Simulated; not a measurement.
Consider the following.

```
NiGe
1.0
    5.59772     0.01731    -0.00081
    0.01112     3.43425     0.07086
   -0.00088     0.11928     5.82638
Ni Ge
4 4
Cartesian
  2.82582   0.95808   4.03408
  0.02635   0.94638   4.74077
  2.78214   2.61275   1.86235
  5.58161   2.62445   1.15566
  3.87340   0.90136   0.51158
  1.07381   0.88982   2.43699
  1.73456   2.66947   5.38485
  4.53415   2.68101   3.45944
```

No spin polarisation.

Method: Kohn–Sham DFT with the PBE functional, run with PAW and 420 eV plane waves, no spin-orbit coupling, earlier PAW set. Γ-centred 9×13×8 mesh, Fermi–Dirac width 0.05 eV.

Predict the band gap, pressure and space group.


- Band gap = zero
- Pressure (mean of the normal stresses, compression positive) = -2.6 GPa
- Space group = P-1 (No. 2)

The cells carry an imposed strain or load. No phonon test of stability was made. The final runs are not spin-polarised. The cell was made from NiGe (space group Pnma, No. 62; non-magnetic) by this change: strain tensor (xx, yy, zz, yz, xz, xy) = (+3.51, −1.13, −0.35, +2.04, −0.02, +0.32) %.
